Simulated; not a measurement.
The parent structure is TaN in the rock salt structure (space group Fm-3m, No. 225; a = 4.396 Å).

The other end (x = 1) is VN in the rock salt structure (space group Fm-3m, No. 225; weakly magnetic (sensitive to the mesh)): 8.63 Å³/atom, gap zero.

Method: r2SCAN, PAW, cutoff 500 eV, spin-orbit coupling left out.

V replaces a fraction x of Ta; each row is one arrangement (x, atoms in the cell, starting space group or random), fully relaxed.

One change was made to it. Results:

```tsv
quantity	base	after
mixing energy (to 0.01 eV only: unlike meshes or grids)	–	-0.09 eV/atom
volume per atom	10.62 Å³	10.28 Å³
largest site moment	0.00 μB	1.58 μB
mean first-shell distances	–	Ta–N 2.176 Å (end compound 2.198 Å), V–N 2.175 Å (end compound 2.051 Å)
```

Q: Which change produced these results?
A) x(V) = 0.75, 8 atoms, I4/mmm
B) x(V) = 0.25, 8 atoms, C2/m
C) x(V) = 0.333, 6 atoms, I4/mmm
D) x(V) = 0.5, 8 atoms, P4/nmm

A: C, x(V) = 0.333, 6 atoms, I4/mmm. For comparison, the mean first-shell distances in the other runs: x(V) = 0.75, 8 atoms, I4/mmm gives Ta–N 2.120 Å (end compound 2.198 Å), V–N 2.128 Å (end compound 2.051 Å); x(V) = 0.25, 8 atoms, C2/m gives Ta–N 2.198 Å (end compound 2.198 Å), V–N 2.154 Å (end compound 2.051 Å); x(V) = 0.5, 8 atoms, P4/nmm gives Ta–N 2.175 Å (end compound 2.198 Å), V–N 2.143 Å (end compound 2.051 Å).

Other magnetic orders, which the real material may have, were not ruled out. These are small ordered cells, not random alloys; other orderings at the same x differ. Stability against distortions was not tested. Seeded moments were not kept for Ta → V and x(V) = 0.75, 8 atoms, I4/mmm. Spin-polarised in the final run: Ta2VN3, VN, TaV3N4, Ta3VN4 and TaVN2; the other runs are not. This is not the structure that TaN has at room temperature and ambient pressure.
